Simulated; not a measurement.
L1₂ (Cu3Au-type) Pt3Co was calculated with rVV10 (PAW).

The run printed, among other lines:

```
Crystal: 4 atoms, lattice volume = 59.118 Å³
Basis set: ecut = 520 eV, 1575 PW (Γ), exchange–correlation on 60×60×60 points (8 copies of the dense FFT grid, shifted against one another)
Bands: 44, of which v1, the nominal top of the filled ones, is band 36 counted from 1 (35 counted from 0)
Symmetry: 48 space group operations
Space group: Pm-3m (ITA 221), of the structure as read, at distance tolerance 3.9e-5 Å
k-points: 120 of 2744
Initial density: superposition of atomic densities (chi_scale 0.1, normalization cell)
Functional: x = rpw86, c = pbe(β = 0.06672455060314922) + rvv10(b = 6.3, C = 0.0093)
spin=Collinear: Kerker preconditioning applied to the charge; magnetization (m = ρ↑ − ρ↓) channel mixes plain (no charge-response kernel on spin).
SCF 1 converged in 17 iterations: F = -42931.622214 eV  dr2 = 2.75e-11
SCF converged after 17 iterations
Magnetization: 2.8373 μB (36.9187 up, 34.0813 down)
Free energy (F): -42931.622214 eV
Internal energy: -42931.577091 eV  (E = F + TS)
E sigma→0 (E₀):  -42931.599652 eV
Fermi energy:    21.418576 eV
--- Forces (eV/Å), atoms counted from 1 ---
  atom   1  Co    -0.00000000     0.00000000    -0.00000000
  atom   2  Pt     0.00000000     0.00000000     0.00000000
  atom   3  Pt     0.00000000    -0.00000000     0.00000000
  atom   4  Pt     0.00000000     0.00000000     0.00000000
--- Stress (GPa, compression-positive) ---
        4.603671       0.000000       0.000000
        0.000000       4.603671      -0.000000
        0.000000       0.000000       4.603671
  P = ⅓ Tr σ = 4.6037 GPa (46.037 kbar)
```

Write an input file that could have produced this run (the log leaves some choices open).

Several could match; the one computed here: 
Input:
```yaml
crystal:
  lattice:
    - [3.8955910003, 0.0, 0.0]
    - [0.0, 3.8955910003, 0.0]
    - [0.0, 0.0, 3.8955910003]
  atoms:
    - { symbol: Co, position: [0.0, 0.0, 0.0], spin: 2.0 }
    - { symbol: Pt, position: [0.0, 0.5, 0.5], spin: 0.0 }
    - { symbol: Pt, position: [0.5, 0.0, 0.5], spin: 0.0 }
    - { symbol: Pt, position: [0.5, 0.5, 0.0], spin: 0.0 }
basis:
  ecutwfc: 520
  ecutrho_ratio: 4
  xc_grid: 2
kpoints:
  mp_grid: { grid: [14, 14, 14] }
hamiltonian:
  xc: { exchange: rpw86, correlation: pbe }
  dispersion: rvv10
  pseudopotentials: { kind: paw }
scf:
  occupations: { method: fermi_dirac, width: 0.05 }
  convergence: { dr2_threshold: 0.0000000004 }
output:
  forces: true
  stress: true
  eigenvalues: true
magnetization:
  spin_polarized: true
```

The cell is one volume of an energy–volume scan, off the minimum.

The PAW data were made under PBE.

It cost very roughly 50 core-seconds of CPU time.
